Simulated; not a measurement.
Starting structure for a constructed model of the (110) surface of bcc Mo, a cell of two sites (a+b, b-a) surface alloy, Sn on one Mo site of the top plane (bottom of the slab: a bare face, its two planes held).

```xyz
12
Lattice="1.8249 2.5808 0.0000 -3.6498 2.5808 0.0000 0.0000 0.0000 27.5000" Properties=species:S:1:pos:R:3 pbc="T T T"
Mo     0.9124     1.2904     8.1849
Mo    -1.8249     1.2904     8.1849
Mo     0.0000     0.0000    10.4199
Mo    -0.9124     2.5808    10.4199
Mo     0.9124     1.2904    12.6550
Mo    -1.8249     1.2904    12.6550
Mo     0.0000     0.0000    14.8900
Mo    -0.9124     2.5808    14.8900
Mo     0.9124     1.2904    17.1251
Mo    -1.8249     1.2904    17.1251
Sn     0.0000     0.0000    19.3151
Mo    -0.9124     2.5808    19.3151
```

The numbers are results of PBE (plane waves to 420 eV, PAW), not measurements.

Slab: 12 atoms, 11.1 Å thick at the start with caps and adatoms (thin: gaps and levels are the slab's own); k 12x9x1, smearing 0.1 eV, dipole-corrected; 4 atoms held, the rest relaxed; symmetry of the start imposed; no spin, no spin-orbit, no U. Held atoms (counted from 1): 1, 2, 3, 4.

Q: Which atoms move most when this structure relaxes, how far, and what energy is gained?

A: the energy falls by 0.48 eV. It is one candidate, not shown to be the stable structure of the face. Moves over a fifth of the largest (Å, atoms counted from 1):

```csv
atom,Δx,Δy,Δz
Sn11,0.00,0.00,0.40
Mo12,0.00,0.00,-0.09
```

Path of the relaxation:

| step | E − E_final (eV) | largest force component (eV/Å) |
|---|---|---|
| 1 | 0.480 | 2.420 |
| 2 | 0.084 | 0.630 |
| 3 | 0.039 | 0.725 |
| 4 | 0.001 | 0.090 |
| 5 | 0.000 | 0.019 |
| 6 | 0.000 | 0.019 |
